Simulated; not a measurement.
# By hand: energy of one form of Li over another

Consider the energy of one form of Li over another. The value is E(A) − E(B), in meV per atom.

A: Li (fcc, Fm-3m), 1 atom in the cell; this is a structure built by hand that this text hasn't matched to a measured one.
```yaml
crystal:
  lattice:
    - [0.00000, 2.16500, 2.16500]
    - [2.16500, 0.00000, 2.16500]
    - [2.16500, 2.16500, 0.00000]
  atoms:
    - { symbol: Li, position: [0.00000, 0.00000, 0.00000] }
```

B: Li (bcc, Im-3m), 1 atom in the cell. Conventional cell: a = b = c = 3.4393 Å, α = β = γ = 90.00°.

Setting: static, neutral cells (PAW) whose structures rest at the PBE level. The program runs with its default PAW set. Other levels take these structures. The lattices are those relaxed with PBE, so at other levels the solids can be strained. A dispersion term (D3(BJ), or D4 for r2SCAN) was computed beside these levels and is taken off wherever the name lacks it.

Total energies of the cells in eV, at zero smearing width. They compare only within one column; the weights balance every element.

| cell | atoms | weight | r2SCAN |
|---|---|---|---|
| A: Li (fcc) | 1 | +1 | -205.13403 |
| B: Li (bcc) | 1 | −1 | -205.13307 |

r2SCAN: (-205.13403) − (-205.13307) = -0.001 eV; dividing by the one atom gives -1 meV/atom.
